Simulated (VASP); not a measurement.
# Ag2O: transverse stress against strain

Ag2O (cuprite, Pn-3m, 17.366 Å³/atom and stress up to 0.19 GPa in the relaxed cell, cube axes along x, y and z) under a strain ε along a cube axis (axis z), the other axes held. PBEsol in VASP (plane waves, PAW), 600 eV, 8×8×8 Γ-centred mesh, Methfessel-Paxton smearing 0.10 eV; ions are relaxed, or left where forces stay under 0.02 eV/Å, within the symmetry of each cell. Stress is positive for a compressed cell.

Here s stands for strain and y for stress xx.

| strain (%) | stress xx (GPa) |
|---|---|
| -3.00 | ? |
| -1.50 | 1.17 |
| -1.00 | 0.70 |
| -0.50 | 0.25 |
| 0.00 | -0.19 |
| 0.50 | -0.62 |
| 1.00 | -1.03 |
| 1.50 | -1.43 |

The 7 complete rows are fitted with a straight line, y against s. Means: s 0, y -0.164. About the means, the sum of products is -6.0650 and the sum of squares of s is 7.0000; the slope is their ratio. Least squares gives y = -0.164 - 0.8664·s. Residuals (row less fit): 0.034, -0.002, -0.019, -0.026, -0.023, 0.000, 0.034; standard error 0.028 (degrees of freedom: 5). The slope gives the elastic constant C12 = 87 ± 1 GPa (± standard error of the fit, which holds the terms cut off).

Predict the withheld y at s = -3.00 from the fit, and compare with the calculation.

y = -0.164 - 0.8664 × (-3.0) = 2.435 GPa. The calculation gives 2.66 GPa, 0.225 GPa above the prediction (5.5 % of the range of y in the table). The row lies outside the fitted rows, so this is an extrapolation. From the scatter of the fitted rows alone, a prediction at this place has a standard error of 0.043 GPa, so the miss is 5.2 times that.

A polynomial of degree 2 through the 12 other runs of the series gives 2.65 there, so most of the miss is curvature that the fit leaves out. This level leaves no gap over 0.05 eV at strain -3.00, -1.50, -1.00, -0.50, 0.00, 0.50, 1.00, 1.50 %. The primitive cell can neither tilt nor turn polar against its symmetry, as such crystals can under strain. Rows are the converged runs of the series near zero and its far end, less any whose ions stayed unrelaxed beside relaxed ones; series whose fitted rows scatter by over a few per cent of the range, as at a crossing or softening among them, aren't shown in this form. Most that stay on the fit to the last digits aren't either.
